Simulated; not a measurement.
## H on the 1x1 (0001) surface of MoP (cut with top plane Mo), one in a 1x1 cell, started at the site 'hollow Mo-Mo-Mo'

Method: PBE (plane waves to 420 eV, PAW).

Set-up: 8 atoms, 9.4 Å thick at the start under the adsorbate (thin: gaps and levels are the slab's own); mesh 10x10x1; 0.1 eV smearing; dipole correction on; 3 atoms held, the rest relaxed; symmetry of the start imposed; no spin, no spin-orbit, no U, no dispersion correction. At the end it is bonded to Mo. In PBE it is, or lies within 0.03 eV of, the lowest of the starts that converged.

The adsorption energy against ½ H2(g) is -0.80 eV and the work function of the top face is 4.41 eV. The change of the work function comes out as 0.28 eV and the change of the step from the bottom to the top vacuum level, against the clean slab is 0.28 eV. The energy released by relaxation comes out as 0.084 eV. The height of the binding atom over the mean of the host atoms within 0.3 Å of the top one is 81.3 pm and the nearest host atoms of the binding atom are three Mo at 2.04 Å, then three P at 3.00 Å. The largest move of a host atom is 0.06 Å and the cost is around 26 core-seconds (rough).

A negative adsorption energy means that the adsorbate is more stable on the surface than in its reference.
